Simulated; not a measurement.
The reference is LiCl in the rock salt structure (space group Fm-3m, No. 225; a = 5.064 Å). Axes: x, y, z lie along the cube axes.

All numbers come from PBEsol (plane waves to 420 eV, PAW, no spin-orbit coupling).

Strains are applied to the cell and any free atomic positions relax; under biaxial strain the out-of-plane vector relaxes too.

One change was made to it. Results:

```
quantity              base        after
-------------  -----------  -----------
gap character  direct at Γ  direct at Γ
band gap           6.35 eV      6.16 eV
```

Question: Name the change that was made.
A. biaxial strain +0.83 %, plane normal [111], relaxed out of plane
B. biaxial strain +1.25 %, plane normal [111], relaxed out of plane
C. biaxial strain +0.42 %, plane normal [111], relaxed out of plane

Answer: B, biaxial strain +1.25 %, plane normal [111], relaxed out of plane. For comparison, the band gap in the other runs: biaxial strain +0.83 %, plane normal [111], relaxed out of plane gives 6.22 eV; biaxial strain +0.42 %, plane normal [111], relaxed out of plane gives 6.29 eV.

No phonon test of stability was made. Labels are those of the standard path for the cell's own space group.

The program is an electronic-structure code.
